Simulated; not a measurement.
We consider SrO2 (I4/mmm, No. 139; cell taken from a computed entry), described by r²SCAN+rVV10 (plane waves, PAW).

Settings: plane-wave cutoff 560 eV, 14×14×14 k mesh, Fermi–Dirac smearing 0.01 eV, scalar-relativistic PAW data made under PBE.

Computed at the level's own relaxed cell.

**Question.** What does this level give for the band gap, direct gap at Γ, equilibrium lattice constant a and c axis length?

**Answer.** 
* **band gap**: 3.41 eV
* **direct gap at Γ**: 5.72 eV
* **equilibrium lattice constant a**: 3.524 Å
* **c axis length**: 6.623 Å

Spin–orbit coupling is not included.

Static lattice: no zero-point or thermal effects.

The result took roughly 30 core-seconds.
